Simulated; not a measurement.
Starting structure for the (101) surface of tetragonal CuAl2 in its 1x1 cell (cut with top plane Al, bottom plane Al), outermost plane spacing 1.21 Å in the ideal cut (one of several cuts of this face), with 2 Al a cell over the bulk's ratio.

```
CELL_PARAMETERS angstrom
      4.92730     0.00000     0.00000
      1.20947     4.77656     0.00000
      0.00000     0.00000    27.00000
ATOMIC_POSITIONS crystal
  Al 0.63455 0.95187 0.30173
  Al 0.75963 0.44230 0.34640
  Cu 0.29563 0.29563 0.35925
  Al 0.14896 0.83163 0.37211
  Al 0.63939 0.95671 0.41677
  Cu 0.49272 0.49272 0.42963
  Al 0.02872 0.34604 0.44248
  Al 0.15380 0.83647 0.48714
  Cu 0.68980 0.68980 0.50000
  Al 0.54313 0.22580 0.51286
  Al 0.03356 0.35089 0.55752
  Cu 0.88689 0.88689 0.57037
  Al 0.42289 0.74022 0.58323
  Al 0.54797 0.23064 0.62789
  Cu 0.08397 0.08397 0.64075
  Al 0.93730 0.61998 0.65360
  Al 0.42773 0.74506 0.69827
```

Level of theory: PBE (plane waves to 420 eV, PAW).

Set-up: 17 atoms, Al12Cu5, 10.7 Å thick at the start; mesh 8x8x1; 0.1 eV smearing; dipole correction on; all atoms relaxed; symmetry of the start imposed; no spin, no spin-orbit, no U.

### Question
Which atoms move most when this structure relaxes, how far, and what energy is gained?

### Answer
the energy falls by 0.54 eV. Moves over a fifth of the largest (Å, atoms counted from 1):

| atom | Δx | Δy | Δz |
|---|---|---|---|
| Al1 | -0.10 | -0.23 | 0.48 |
| Al17 | 0.25 | 0.04 | -0.48 |
| Al2 | -0.05 | -0.29 | 0.00 |
| Al16 | 0.30 | -0.02 | 0.00 |
| Al5 | -0.04 | 0.06 | 0.13 |
| Al13 | -0.05 | 0.06 | -0.13 |
| Cu3 | -0.10 | -0.05 | 0.01 |
| Cu15 | 0.07 | 0.08 | -0.01 |

Path of the relaxation:

| step | E − E_final (eV) | largest force component (eV/Å) |
|---|---|---|
| 1 | 0.539 | 0.867 |
| 2 | 0.224 | 0.508 |
| 3 | 0.050 | 0.118 |
| 4 | 0.006 | 0.042 |
| 5 | 0.001 | 0.038 |
| 6 | 0.000 | 0.009 |
